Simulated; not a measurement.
Consider a (001) superlattice of 5 unit cells of PbTiO3 and 4 of NaNbO3 (both in the cubic perovskite type), in-plane lattice that of SrTiO3; the cell holds Pb5O27Ti5Na4Nb4 (PbTiO3 and NaNbO3 held in this type, which need not be the stable form; untilted, as the cell's symmetry holds it, where a distortion can lie lower; free to relax along the normal, and ending in the polar group P4mm, so no longer cubic).

Computed with PBE (plane waves to 420 eV, PAW). Spin–orbit coupling is left out; the runs are not spin-polarised; with elements this heavy it can move edges by tenths of an eV. Its k-point mesh 9×9×1, Fermi–Dirac width 0.05 eV.

Predict its period.


```
Item                                                                                                                                                                                     Value
-------------------------------------------------------------------------  -------------------------------------------------------------------------------------------------------------------
period                                                                                                                                                                                 38.95 Å
in-plane lattice vector                                                                                                                                                                3.936 Å
strain of bulk PbTiO3 held on this lattice, in plane and along the normal                                                                                                -0.76 %, then +0.65 %
strain of bulk NaNbO3 held on this lattice, in plane and along the normal                                                                                                -1.00 %, then +0.36 %
band offsets                                                               not given, since the middle of a layer isn't like its bulk (the averaged potential bends, or planes rumple or pair)
```

The mean c/a is 1.10, far more than the strains of the two bulk cells would give: the superlattice has taken a polar, stretched form. PBE is known to exaggerate the tetragonality of PbTiO3, so the real period is likely shorter.
